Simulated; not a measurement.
**H on the 1x1 (0001) surface of TiB2 (cut with top plane 2 B), one in a 2x2 cell, started at the site 'hollow B'**

Level of theory: PBE (plane waves to 420 eV, PAW).

Set-up: 45 atoms, 9.5 Å thick at the start under the adsorbate (thin: gaps and levels are the slab's own); mesh 5x5x1; 0.1 eV smearing; dipole correction on; 20 atoms held, the rest relaxed; symmetry of the start imposed; no spin, no spin-orbit, no U, no dispersion correction. At the end it is bonded to B. In PBE it is, or lies within 0.03 eV of, the lowest of the starts that converged.

| Quantity | Result |
|---|---|
| adsorption energy against ½ H2(g) | -0.89 eV |
| work function of the top face | 5.65 eV |
| change of the work function | -0.39 eV |
| change of the step from the bottom to the top vacuum level, against the clean slab | -0.39 eV |
| energy released by relaxation | 0.63 eV |
| height of the binding atom over the mean of the host atoms within 0.3 Å of the top one | 1.332 Å |
| nearest host atoms of the binding atom | B at 1.22 Å, B at 2.23 Å, B at 2.23 Å |
| largest move of a host atom | 0.11 Å |
| note | the adsorbate left its starting site by 0.9 Å |
| cost | very roughly 16 core-minutes |

A negative adsorption energy means that the adsorbate is more stable on the surface than in its reference.
